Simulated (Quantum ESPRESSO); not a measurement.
Quantum ESPRESSO run on GeO2 (P3_121, 9 atoms in the cell): self-consistent single point.

Method of the run: revPBE, PseudoDojo fully relativistic norm-conserving (PBE) pseudopotentials (plane waves; Quantum ESPRESSO 7.5). Spin–orbit coupling is off, despite the fully relativistic files.

```xyz
9
Lattice="5.0593 0.0000 0.0000 -2.5296 4.3814 0.0000 0.0000 0.0000 5.7571" Properties=species:S:1:pos:R:3 pbc="T T T"
Ge     1.3929     2.4126     0.0000
Ge     2.2734     0.0000     1.9190
Ge    -1.1367     1.9688     3.8381
O      0.5406     1.7333     4.3524
O      0.7583     3.9830     0.5143
O     -1.2988     3.0466     2.4333
O      1.2308     1.3348     1.4047
O      3.0702     2.6481     5.2428
O      3.2879     0.3985     3.3238
```

Reference input (self-consistent single point, DFT, revPBE, plane waves, GBRV 1.5 ultrasoft (PBE) pseudopotentials): ecutwfc = 50 Ry; ecutrho = 250 Ry; occupations = fixed; input_dft = revpbe; potentials = {Ge: ge_pbe_v1.4.uspp.F.UPF, O: o_pbe_v1.2.uspp.F.UPF}; K_POINTS = automatic 4 4 3 0 0 0; nbnd = 47; conv_thr = 1e-11 Ry. This run's input differs from it in these lines:

```diff
@@ -12,4 +12,3 @@
    ntyp = 2,
-   ecutwfc = 50,
-   ecutrho = 250,
+   ecutwfc = 85,
    occupations = 'fixed',
@@ -22,4 +21,4 @@
 ATOMIC_SPECIES
-Ge    72.6300  ge_pbe_v1.4.uspp.F.UPF
-O     15.9990  o_pbe_v1.2.uspp.F.UPF
+Ge    72.6300  Ge.upf
+O     15.9990  O.upf
 ATOMIC_POSITIONS {angstrom}
```

The program printed (abridged):

```
     Self-consistent Calculation

     iteration #  1     ecut=    85.00 Ry     beta= 0.70

     total energy              =    -733.68993575 Ry
     estimated scf accuracy    <       2.46627534 Ry

     iteration #  2     ecut=    85.00 Ry     beta= 0.70

     total energy              =    -734.38289123 Ry
     estimated scf accuracy    <       2.17644187 Ry

     iteration #  3     ecut=    85.00 Ry     beta= 0.70

     total energy              =    -734.78105330 Ry
     estimated scf accuracy    <       0.01127571 Ry

   [... 7 blocks of this kind left out ...]

     iteration # 11     ecut=    85.00 Ry     beta= 0.70

     total energy              =    -734.78633801 Ry
     estimated scf accuracy    <          3.8E-10 Ry

     iteration # 12     ecut=    85.00 Ry     beta= 0.70
     End of self-consistent calculation

     highest occupied, lowest unoccupied level (ev):     3.9632    7.2828

!    total energy              =    -734.78633801 Ry
     estimated scf accuracy    <          8.9E-13 Ry

     convergence has been achieved in  12 iterations

     Forces acting on atoms (cartesian axes, Ry/au):

     atom    1 type  1   force =    -0.00155472   -0.00269285   -0.00000000
     atom    2 type  1   force =     0.00310943    0.00000000    0.00000000
     atom    3 type  1   force =    -0.00155472    0.00269285   -0.00000000
     atom    4 type  2   force =    -0.00216897   -0.00023652    0.00028458
     atom    5 type  2   force =     0.00128932   -0.00176013    0.00028458
     atom    6 type  2   force =     0.00087966    0.00199664    0.00028458
   [... lines left out ...]

     Total force =     0.007619     Total SCF correction =     0.000002

          total   stress  (Ry/bohr**3)                   (kbar)     P=       15.77
   0.00010316   0.00000000   0.00000000           15.17        0.00        0.00
   0.00000000   0.00010316   0.00000000            0.00       15.17        0.00
   0.00000000   0.00000000   0.00011521            0.00        0.00       16.95

   JOB DONE.
```

The run converged in 12 iterations. Against the reference run the pressure goes from 1.16 to 1.58 GPa, the largest force hardly changes (0.084 to 0.080 eV/Å) and the gap on the mesh moves little (3.327 to 3.320 eV).

The starting cell comes from a database of computed structures (which also holds hypothetical and non-ambient phases and stackings), without a prior relaxation at this level. Its lattice was rescaled by a random factor within 2.5 % of one.

Cost on one core of a shared machine: roughly 2 min.
